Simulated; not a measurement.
# SnO2: response to strain

Consider SnO$_{2}$ in the rutile structure (space group P4_2/mnm, No. 136; a = 4.7692 Å, c = 3.2120 Å). Axes: x, y, z lie along a, b, c of the conventional cell.

Strains are applied to the cell and any free atomic positions relax.

Computed with Kohn–Sham DFT with the PBEsol functional, run with PAW and 420 eV plane waves, no SOC.

Notes on the quantities. pressure: mean of the normal stresses, compression positive.

```csv
variant,pressure,band gap,electron mass
base,0.0 kbar,0.92 eV,"0.17 mₑ along c, 0.19 mₑ across (at Γ)"
uniaxial strain ε_zz = +0.60 %,-13.5 kbar,0.84 eV,"0.16 mₑ along z, 0.18 mₑ across (at Γ)"
uniaxial strain ε_zz = +1.20 %,-26.6 kbar,0.75 eV,"0.16 mₑ along z, 0.17 mₑ across (at Γ)"
uniaxial strain ε_zz = +1.80 %,-39.2 kbar,0.67 eV,–
uniaxial strain ε_zz = +2.40 %,[?],[?],0.15 mₑ (at Γ)
uniaxial strain ε_zz = +3.00 %,-62.9 kbar,0.51 eV,0.15 mₑ (at Γ)
```

Question: What belongs in the blanks?

Answer: 
- uniaxial strain ε_zz = +2.40 %, pressure: -51.3 kbar
- uniaxial strain ε_zz = +2.40 %, band gap: 0.59 eV

Effective masses come from finite differences of ±0.01 Å⁻¹. Stability against distortions was not tested.
